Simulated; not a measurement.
**Phonons of ScF$_{3}$ in the ReO3 type structure at temperature**

Method: the stochastic self-consistent harmonic approximation in a 2×2×2 supercell, LDA functional, plane-wave PAW. The cell was generated from a structure type, relaxed within its symmetry, and need not be the phase found at ambient conditions. The cell is fixed at its relaxed static size. Melting and transitions to other phases are not modelled. Frequencies in cm⁻¹ at q = (0.00, 0.00, 0.00) (fractions of the primitive reciprocal vectors), each column in ascending order, rows equal in every column written once; i marks an imaginary mode. The auxiliary (Gaussian) frequencies are positive by construction; the free-energy Hessian decides stability. At Γ the LO-TO splitting is left out.

| harmonic | Gaussian 300 K | Hessian 300 K | Gaussian 800 K | Hessian 800 K |
|---|---|---|---|---|
| 124 | 140 | 135 | 151 | 141 |
| 187 | 204 | 199 | 216 | 207 |
| 488 | 475 | 468 | 470 | 452 |

| Item | Value |
|---|---|
| pressure at 300 K in this cell | -0.78 ± 0.02 GPa |
| pressure at 800 K in this cell | -1.08 ± 0.10 GPa |
| pressure near 300 K by path-integral sampling of the fitted surface | -1.10 GPa |
| pressure near 800 K by path-integral sampling of the fitted surface | -1.72 GPa |
| static pressure | 0.01 GPa |

Over all wave vectors of the supercell the softest harmonic mode is 14i cm⁻¹ at q = (0.50, 0.50, 0.50); the softest of the Hessian is 51 cm⁻¹ at q = (0.00, 0.50, 0.50) at 300 K (error under 1; the run's verdict: stable), 63 cm⁻¹ at q = (0.50, 0.50, 0.50) at 800 K (error 3; the run's verdict: stable). A stable verdict is local, and a supercell this small can stiffen soft modes, so the symmetric phase can look stable where the real crystal is distorted.
